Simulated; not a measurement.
Consider this model of liquid or glassy (it is in mid-quench) Ti₁₀Al₁₂O₃₈. The frame is taken from the quench, at a set temperature of 2175 K (mean kinetic temperature of the ramp that ends there 2108 K), run with the CHGNet potential and a short-range wall. O atoms were pushed apart under 1.9 Å during the dynamics, to hinder bonds among them. The volume is set by the preparation, not predicted. It is a model cell: composition and starting density were chosen by hand, and all elements were melted together. The stretch lasted under a few ps.

```
CELL_PARAMETERS angstrom
      9.06602     0.00000     0.00000
      0.00000     9.06602     0.00000
      0.00000     0.00000     9.06602
ATOMIC_POSITIONS crystal
  Ti 0.39692 0.05246 0.38651
  Ti 0.18774 0.49615 0.95072
  Ti 0.01308 0.28353 0.67576
  Ti 0.47017 0.94557 0.03918
  Ti 0.68272 0.33235 0.70819
  Ti 0.21641 0.60016 0.51055
  Ti 0.94534 0.63107 0.24544
  Ti 0.54581 0.80253 0.63957
  Ti 0.81117 0.28982 0.33082
  Ti 0.44755 0.29595 0.07028
  Al 0.91752 0.88127 0.75618
  Al 0.84558 0.61395 0.83916
  Al 0.57254 0.63285 0.30638
  Al 0.74422 0.41525 0.06868
  Al 0.03168 0.93525 0.37330
  Al 0.35154 0.33658 0.60768
  Al 0.49925 0.66181 0.96493
  Al 0.82507 0.09798 0.96925
  Al 0.75297 0.05797 0.54434
  Al 0.73494 0.90254 0.26094
  Al 0.20972 0.13135 0.94487
  Al 0.10521 0.84001 0.01754
  O  0.45261 0.83489 0.87106
  O  0.89954 0.50858 0.01794
  O  0.97862 0.88350 0.19044
  O  0.69690 0.95290 0.03917
  O  0.18832 0.55416 0.76830
  O  0.98459 0.22860 0.48334
  O  0.85032 0.02812 0.37220
  O  0.16755 0.40413 0.58340
  O  0.40767 0.16154 0.95759
  O  0.61443 0.69590 0.50768
  O  0.53693 0.97278 0.25682
  O  0.67749 0.47320 0.23805
  O  0.78348 0.71842 0.31071
  O  0.51407 0.71458 0.14387
  O  0.38888 0.54647 0.40168
  O  0.94696 0.43583 0.30465
  O  0.10675 0.73528 0.38626
  O  0.43962 0.22033 0.26142
  O  0.70878 0.24800 0.50466
  O  0.16210 0.30907 0.99928
  O  0.75860 0.10728 0.74255
  O  0.66937 0.29835 0.92106
  O  0.58156 0.96880 0.52580
  O  0.97795 0.94684 0.58792
  O  0.82221 0.22838 0.12119
  O  0.32942 0.16949 0.52625
  O  0.99541 0.73636 0.86142
  O  0.85332 0.44080 0.69615
  O  0.46627 0.40056 0.72742
  O  0.16096 0.15313 0.73447
  O  0.75806 0.77907 0.71739
  O  0.23692 0.96928 0.06914
  O  0.41476 0.49931 0.02746
  O  0.99453 0.03078 0.90984
  O  0.34181 0.74374 0.59404
  O  0.13982 0.65148 0.09096
  O  0.68519 0.57231 0.93448
  O  0.21803 0.00578 0.34292
```

Level of theory: PBE, scalar-relativistic without spin-orbit coupling (plane waves to 420 eV, PAW). Sampling: the zone centre alone; Fermi-Dirac width 0.1 eV; no spin polarisation.

What static pressure (without the ions' kinetic part) does the frame have on this sampling and cutoff?

-1.48 GPa

Which atoms bear the largest forces, and how large is the r.m.s. force component?

Ti10 (7.22 eV/Å along [0.21, 0.66, 0.73]), O31 (6.44 eV/Å along [-0.08, -0.85, -0.53]), Ti3 (5.73 eV/Å along [0.62, -0.35, -0.71]), O59 (4.97 eV/Å along [-0.90, 0.38, -0.19]), O51 (4.91 eV/Å along [0.98, 0.06, 0.20]), Ti7 (4.41 eV/Å along [0.92, -0.05, -0.40]), Ti6 (4.29 eV/Å along [0.81, 0.57, -0.14]), Al16 (4.29 eV/Å along [-0.74, -0.32, -0.59]). The r.m.s. component is 1.78 eV/Å.
